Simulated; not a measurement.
# Point defect Ti on the Sn site (Ti_Sn) in rutile SnO2

Level of theory: PBE, PAW (plane waves to 420 eV). The supercell holds 72 host sites (2×2×3 repeats of the unit cell), with a 2×2×2 shifted k-point sampling for the final energies. Site at the start: the Sn site. Finite-size correction: monopole term and site-potential alignment. Dielectric constants: PBE linear response of the host. Host gap at this level: 0.68 eV. A cell of this size leaves errors of a few tenths of an eV. The semilocal functional narrows the gap, so deep levels can fall outside it. Spin–orbit coupling is left out, and no Hubbard U is applied to the Ti 3d shell. Each state is the lowest found from its start.

Formation energies E_f are given with the Fermi level at the valence-band maximum. Chemical conditions: O-rich (Δμ(Sn) = -4.88 eV, Δμ(Ti) = -9.15 eV, bounded by anatase TiO2; only phases computed here count, gases as isolated molecules at 0 K); Sn-rich (Δμ(Sn) = -0.25 eV, Δμ(Ti) = -4.52 eV, bounded by litharge SnO, anatase TiO2; only phases computed here count, gases as isolated molecules at 0 K). Reference phases: Sn: beta tin, Ti: hcp Ti.

```
charge         moment (μB)  largest move off a lattice site (Å)  image correction with alignment (eV)  E_f, O-rich (eV)  E_f, Sn-rich (eV)
------  ------------------  -----------------------------------  ------------------------------------  ----------------  -----------------
+1†                    0.9                                 0.10                                 -0.02                 –                  –
0       not spin-polarised                                 0.10                                  0.00              0.45               0.45
−1*               quenched                                 0.10                                     –                 –                  –
```

* At this level the carrier isn't localised at the defect: at charge −1 electrons occupy the conduction band. Such a state is shallow or no state of the defect, and this cell gives it no level.

† Not settled in this cell, so no level is given: charge +1: carriers not clearly localised, level within 0.1 eV of a band edge or past it.

Starting moments that weren't kept: charge −1 began with 1 μB and ended with 0.0.

Flagged in the runs: a host whose relaxation on this sampling wasn't shown to rest.

All states together cost roughly 90 core-minutes.
